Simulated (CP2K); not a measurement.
Input and output of a self-consistent single point for ZnS (P6_3mc, 16 atoms in the cell) (CP2K).

Computed with PBEsol, GPW, DZVP-MOLOPT-SR-GTH basis, GTH-PBE potentials (GTH_POTENTIALS) (CP2K).

```
ZnS
1.0
    3.73298     0.00000     0.00000
   -1.86649     3.23286     0.00000
    0.00000     0.00000    24.39812
Zn S
8 8
Cartesian
  0.00000   2.15524  18.29639
  1.86649   1.07762   6.09733
  0.00000   2.15524   3.04464
  1.86649   1.07762  15.24370
  0.00000   0.00000   0.00098
  0.00000   0.00000  12.20004
  1.86649   1.07762  21.35616
  0.00000   2.15524   9.15710
  0.00000   0.00000  14.48541
  0.00000   0.00000   2.28635
  1.86649   1.07762  23.64153
  0.00000   2.15524  11.44247
  0.00000   2.15524   5.33099
  1.86649   1.07762  17.53005
  1.86649   1.07762   8.39125
  0.00000   2.15524  20.59030
```

Reference input (self-consistent single point, DFT PBE, GPW, DZVP-MOLOPT-SR-GTH basis, GTH-PBE potentials (GTH_POTENTIALS)): CUTOFF = 600 Ry; REL_CUTOFF = 50 Ry; KPOINTS/SCHEME = MONKHORST-PACK 8 8 2; GAMMA_CENTERED = T; XC_FUNCTIONAL = PBE; Zn/BASIS_SET = DZVP-MOLOPT-SR-GTH-q12; Zn/POTENTIAL = GTH-PBE-q12; S/BASIS_SET = DZVP-MOLOPT-SR-GTH-q6; S/POTENTIAL = GTH-PBE-q6; METHOD = GPW; EPS_DEFAULT = 1e-10; NGRIDS = 5. This run's input differs from it in these lines:

```diff
@@ -39,3 +39,6 @@
     &XC
-      &XC_FUNCTIONAL PBE
+      &XC_FUNCTIONAL
+        &PBE
+          PARAMETRIZATION PBESOL
+        &END PBE
       &END XC_FUNCTIONAL
```

Output (repeated stretches shortened):

```
 SCF WAVEFUNCTION OPTIMIZATION

  Step     Update method      Time    Convergence         Total energy    Change
     1 NoMix/Diag. 0.30E+00      -     1.61757474      -565.9719165874 -5.66E+02
     2 Broy./Diag. 0.30E+00      -     0.06730953      -566.2997477038 -3.28E-01
     3 Broy./Diag. 0.30E+00      -     0.03224151      -565.0655592733  1.23E+00
     4 Broy./Diag. 0.30E+00      -     0.01827358      -565.0085024591  5.71E-02
     5 Broy./Diag. 0.30E+00      -     0.00526180      -565.1893136356 -1.81E-01
     6 Broy./Diag. 0.30E+00      -     0.00207110      -565.0960061818  9.33E-02
     7 Broy./Diag. 0.30E+00      -     0.00009452      -565.0351419636  6.09E-02
     8 Broy./Diag. 0.30E+00      -     0.00004957      -565.0296182988  5.52E-03
     9 Broy./Diag. 0.30E+00      -     0.00001331      -565.0301712532 -5.53E-04
    10 Broy./Diag. 0.30E+00      -     0.00000586      -565.0306916643 -5.20E-04
    11 Broy./Diag. 0.30E+00      -     0.00000190      -565.0307874797 -9.58E-05
    12 Broy./Diag. 0.30E+00      -     0.00000022      -565.0307934582 -5.98E-06
  *** SCF run converged in    12 steps ***

  Overlap energy of the core charge distribution:               0.00000003288027
  Self energy of the core charge distribution:               -830.63878182829330
  Core Hamiltonian energy:                                    246.76157334108402
  Hartree energy:                                             107.81739574873606
  Exchange-correlation energy:                                -88.97098075264796

  Total energy:                                              -565.03079345824085

 ENERGY| Total FORCE_EVAL ( QS ) energy [hartree]           -565.030792856452422

 FORCES| Atomic forces [hartree/bohr]
 FORCES|   Atom     x               y               z               |f|
 FORCES|      1  1.37191758E-06 -9.28874245E-07  3.25838840E-05   3.26259783E-05
   [... lines left out ...]

 STRESS| Analytical stress tensor [bar]
 STRESS|                        x                   y                   z
 STRESS|      x        4.54973603743E+04   6.99594221100E-01  -1.65222460270E-07
 STRESS|      y        6.99594221100E-01   4.54990399709E+04   2.95791405117E-07
 STRESS|      z       -1.65222460270E-07   2.95791405117E-07   4.58592448991E+04
 STRESS| 1/3 Trace                                             4.56185484148E+04
```

The run converged in 12 iterations. Against the reference run the pressure goes from 8.33 to 4.56 GPa and the gap on the mesh goes from 2.423 to 2.240 eV.

The starting cell comes from a database of computed structures (which also holds hypothetical and non-ambient phases and stackings), without a prior relaxation at this level. Its lattice was rescaled by a random factor within 2.5 % of one. Values carry the incompleteness of an atom-centred basis. The potentials were made for another functional than the one used. With a pressure of about 5 GPa the cell is away from its equilibrium volume at this level.

Cost on one core of a shared machine: roughly 3 min.
